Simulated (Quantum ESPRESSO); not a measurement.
**σyy against uniaxial strain in zinc-blende BN (space group 216): C12 (Quantum ESPRESSO, PBE)**

```xyz
2
Lattice="0.0000 1.8123 1.8123 1.7851 0.0000 1.8123 1.7851 1.8123 0.0000" Properties=species:S:1:pos:R:3 pbc="T T T"
B      0.0000     0.0000     0.0000
N      2.6777     2.7184     2.7184
```

Method of the run: PBE, GBRV 1.5 ultrasoft (PBE) pseudopotentials (plane waves; Quantum ESPRESSO 7.5). Settings: ecutwfc = 52 Ry; ecutrho = 260 Ry; occupations = smearing; smearing = fermi-dirac; degauss = 0.000734986 Ry; potentials = {B: b_pbe_v1.4.uspp.F.UPF, N: n_pbe_v1.2.uspp.F.UPF}; K_POINTS = automatic 18 18 18 0 0 0; conv_thr = 1e-10 Ry; mixing_beta = 0.3. The cell above is the first row's. The rows stretch one cube axis (x) by the strain ε and hold the other two. Stress is positive in tension. In all rows fractional positions and the k mesh are held.

```csv
ε (%),σyy (GPa)
-1.5,?
-1.0,-1.43
-0.5,-0.53
0.0,0.32
0.5,1.13
1.0,1.90
1.5,2.63
2.0,3.32
```

### Question
Fit σyy against ε with a parabola, and predict the withheld value at ε = -1.5.

### Answer
Least squares gives σyy = 0.319 + 1.6645·ε - 0.0824·ε². Residuals (row less fit): -0.002, 0.004, 0.001, -0.001, -0.001, 0.000, 0.002; standard error 0.002 (degrees of freedom: 4). The slope at ε = 0, 1.6645 GPa per cent, gives C12 ≈ 100 × 1.6645 = 166 GPa, for the static lattice. At the withheld row, σyy = 0.319 + 1.6645 × (-1.5) - 0.0824 × (-1.5)² = -2.363 GPa. The calculation gives -2.37 GPa, 0.007 GPa below the prediction (0.1 % of the range of σyy in the table). The row lies outside the fitted rows, so this is an extrapolation.

Carrying the step between the two nearest rows on in a straight line would have given -2.33, off by 0.04; series whose last step already gives the withheld value aren't shown. The reference cell has the volume at which an earlier scan in this program and functional put its minimum by a fit. The runs keep the symmetry of the cell, so they don't test it for distortions. The unstrained cell stands at a pressure of -0.32 GPa, and the constants belong to that pressure. By symmetry this strain leaves no force on the atoms; the largest in the rows is 0.000 eV/Å. Cutoffs and mesh are single choices, not tested for convergence of this quantity. Series with a scatter that would blur these digits, or in which a gap closes, are not shown. Strain series were run only where this level's volume lies within 10 % of a first guess from the measured size.
